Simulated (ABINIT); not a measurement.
ABINIT 10.0.3, DFT, PBE, plane waves, JTH v2.0 PBE PAW: rutile TiO2 (Ti4O8), 12 atoms. Basis and mesh were picked for this test and aren't claimed converged.

```text
pseudos "Ti.GGA_PBE-JTH.xml, O.GGA_PBE-JTH.xml"
acell 3*1.0 Angstrom
rprim
   9.1880000000    0.0000000000    0.0000000000
   0.0000000000    4.5940000000    0.0000000000
   0.0000000000    0.0000000000    2.9590000000
natom 12
ntypat 2
znucl 22 8
typat
1 1 1 1 2 2 2 2 2 2 2 2
xred
   0.0000000000    0.0000000000    0.0000000000
   0.2500000000    0.5000000000    0.5000000000
   0.5000000000    0.0000000000    0.0000000000
   0.7500000000    0.5000000000    0.5000000000
   0.1525000000    0.3050000000    0.0000000000
   0.3475000000    0.6950000000    0.0000000000
   0.0975000000    0.8050000000    0.5000000000
   0.4025000000    0.1950000000    0.5000000000
   0.6525000000    0.3050000000    0.0000000000
   0.8475000000    0.6950000000    0.0000000000
   0.5975000000    0.8050000000    0.5000000000
   0.9025000000    0.1950000000    0.5000000000
ecut 22.0
pawecutdg 44.0
pawovlp -1
nband 64
ngkpt 4 6 6
nshiftk 1
shiftk 0 0 0
nstep 100
tolvrs 1e-09
chkprim 0
chksymtnons 0
chksymbreak 0
occopt 1
diemac 12
prtwf 0
prtden 0
prteig 0
prtebands 0
timopt -2
paral_kgb 1
np_spkpt 1
npband 16
npfft 6
bandpp 1
wfoptalg 14
```

```bash
OMP_NUM_THREADS=1 mpirun -np 96 abinit run.abi
```

The program reports k-points after symmetry: 48, bands: 64, symmetry operations: 16.

Machine: one whole node, Intel Xeon 6 (Granite Rapids), 96 cores on 1 socket, 2 hardware threads a core, 3 L3 cache groups, 3 NUMA nodes.

On 96 ranks this takes 28 s. Each time is the median wall time of two to five repeats, run one at a time on the otherwise empty machine; start-up is included. Unless noted, each process is bound to its own block of adjacent cores. The times hold for this build (conda-forge: MPICH, OpenBLAS, FFTW3, no OpenMP, no ScaLAPACK). Scratch files lie in a memory file system.

Problem. Speed this job up; the result has to stay within 1.0 meV/atom in energy, 10 meV/Å in forces (largest component), 0.050 GPa in pressure. Keep to 96 cores.

Solution. One answer among several that fit: going from np_spkpt = 1, npband = 16, npfft = 6 to np_spkpt = 12, npband = 4, npfft = 2, one of the fastest among the values tried that keep the result.

```diff
-np_spkpt 1
-npband 16
-npfft 6
+np_spkpt 12
+npband 4
+npfft 2
```

Time: 28 s to 13 s (2.2× as fast). The largest move is in solving the bands at each k-point (vtowfk): 25 s to 8.4 s. What the program resolved moves too: npband from 16 to 4, npfft from 6 to 2, FFT grid from 75×48×24 to 75×40×24. SCF iterations go from 14 to 15. These two results differ by: energy under 0.001 meV/atom, forces (largest component) 0.0026 meV/Å, pressure under 0.001 GPa. Others tried: np_spkpt = 8, npband = 4, npfft = 3, bandpp = 1, wfoptalg = 14 (14 s); np_spkpt = 6, npband = 8, npfft = 2, bandpp = 1, wfoptalg = 14 (14 s); np_spkpt = 16, npband = 2, npfft = 3, bandpp = 1, wfoptalg = 14 (14 s); np_spkpt = 48, npband = 2, npfft = 1, bandpp = 32, wfoptalg = 114 (14 s); np_spkpt = 24, npband = 4, npfft = 1, bandpp = 16, wfoptalg = 114 (14 s); np_spkpt = 4, npband = 8, npfft = 3, bandpp = 1, wfoptalg = 14 (15 s); np_spkpt = 3, npband = 16, npfft = 2, bandpp = 1, wfoptalg = 14 (17 s); np_spkpt = 2, npband = 16, npfft = 3, bandpp = 1, wfoptalg = 14 (20 s). 2 planned settings were not run, for want of time.
